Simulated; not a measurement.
Functionals compared on the (110) surface of zinc-blende BP in its 1x1 cell (cut with top plane B + P, bottom plane B + P), outermost plane spacing 1.61 Å in the ideal cut, in the program (plane waves, PAW). The structure was relaxed with PBE; the other rows are single points on it, each with its references at the same level. Cutoff 420 eV (500 eV for r2SCAN). Ionisation potential less electron affinity is the bulk band gap; PBE's edges come from a band calculation, the others move with the bulk's levels on the slab's mesh. HSE06 used the coarser mesh 5x4x1.

Model: 16-atom slab, B8P8, 11.3 Å thick at the start, 8x6x1 mesh, Fermi-Dirac 0.025 eV, dipole correction, all atoms relaxed; held to the start's symmetry, so lower structures may exist; no spin, no spin-orbit, no U. These notes are the PBE run's.

A dash marks a value that is undefined for that row or was read on another mesh.

| functional | surface energy (J/m²) | ionisation potential (eV) | electron affinity (eV) | gap of the slab on its k-mesh (eV) | highest filled level below the top vacuum level (eV) | rough cost of the single point |
|---|---|---|---|---|---|---|
| PBE | 1.96 | 5.49 | 4.24 | 0.42 | 5.53 | – |
| LDA | 2.33 | 5.68 | 4.49 | – | – | around 26 core-seconds (rough) |
| PBEsol | 2.18 | 5.49 | 4.35 | – | – | roughly 24 core-seconds |
| RPBE | 1.77 | 5.41 | 4.14 | – | – | about 26 core-seconds (a rough figure) |
| r2SCAN | 2.09 | 5.66 | 4.24 | 0.67 | 5.72 | very roughly 80 core-seconds |
| HSE06 | 2.13 | 5.96 | 3.99 | – | – | around 10 core-minutes (rough) |

The program is an electronic-structure code.
